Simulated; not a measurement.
AlP under a change: biaxial strain −0.87 %, plane normal [110], relaxed out of plane

Consider AlP in the zinc blende structure (space group F-43m, No. 216; a = 5.507 Å). Axes: x, y, z lie along the cube axes.

It is then changed as follows: compressive biaxial strain of 0.87 % in the plane normal to [110], as in epitaxy on a mismatched substrate; the out-of-plane cell vector and the atoms relax.

Method: Kohn–Sham DFT with the PBE functional, run with PAW and 420 eV plane waves, no spin-orbit coupling, earlier PAW set. Γ-centred 10×10×10 mesh, Fermi–Dirac width 0.05 eV.

- Energy relative to the base (free energy F) = +1.7 meV/atom
- Pressure (mean of the normal stresses, compression positive) = 1.01 GPa (base 0.00 GPa)
- Band gap = 1.53 eV (base 1.63 eV)
- Gap character = indirect, Γ → X
- Smallest direct gap = 3.13 eV (base 3.09 eV)
- Valence-band top at Γ (three highest levels, from the VBM) = 0.00, -0.03, -0.11 eV (base 0.00, 0.00, 0.00 eV)
- Out-of-plane strain = +0.55 %
- Ratio −ε⊥/ε∥ = 0.63

Final structure (turned so that z lies along the plane normal):

```
AlP
1.0
    3.86040     0.00000     0.00000
    0.00000     5.45943     0.00000
    1.93020     2.72972     1.95784
P Al
1 1
Direct
  0.50000   0.74893   0.00000
  0.00000   0.00107   0.00000
```

No phonon test of stability was made. k-point labels follow each cell's own Brillouin zone.
